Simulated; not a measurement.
AlRu with two functionals, biaxial strain −0.72 %, plane normal [111], relaxed out of plane

Base system: AlRu in the CsCl type structure (space group Pm-3m, No. 221; a = 3.0048 Å; relaxed with 0.1 eV smearing). Axes: x, y, z lie along the cube axes.

(Cell as relaxed with PBE.)

Levels (PAW): PBE (420 eV, spin-orbit coupling left out); r2SCAN (500 eV, scalar-relativistic without spin-orbit coupling).

Each level relaxes its own structure.

```
base                      PBE    r2SCAN
-------------------  --------  --------
volume per atom      13.57 Å³  13.27 Å³
lattice parameter a   3.005 Å   2.983 Å
band gap                 zero      zero
```

The change: biaxial strain −0.72 %, plane normal [111], relaxed out of plane (Cartesian); in-plane vectors clamped, the third vector and the atoms free.

```json
[
 {"quantity": "out-of-plane strain", "PBE": "+0.48 %", "r2SCAN": "___"},
 {"quantity": "energy relative to the base (free energy F)", "PBE": "+1.8 meV/atom", "r2SCAN": "___"},
 {"quantity": "shortest interatomic distance", "PBE": "2.587 Å", "r2SCAN": "___"},
 {"quantity": "mean in-plane stress (compression positive)", "PBE": "+3.0 GPa", "r2SCAN": "___"}
]
```

Problem. What does r2SCAN give?

Solution. 
- out-of-plane strain, r2SCAN: +0.48 %
- energy relative to the base (free energy F), r2SCAN: +1.9 meV/atom
- shortest interatomic distance, r2SCAN: 2.568 Å
- mean in-plane stress (compression positive), r2SCAN: +3.3 GPa

PBE's shortest interatomic distance lies 0.019 Å above r2SCAN's (0.7 %); PBE's in-plane stress lies 0.3 GPa below r2SCAN's; the two agree on the out-of-plane strain. Neither level is exact; r2SCAN is the comparison here, not a measurement.

No phonon test of stability was made. All final runs are without spin polarisation.
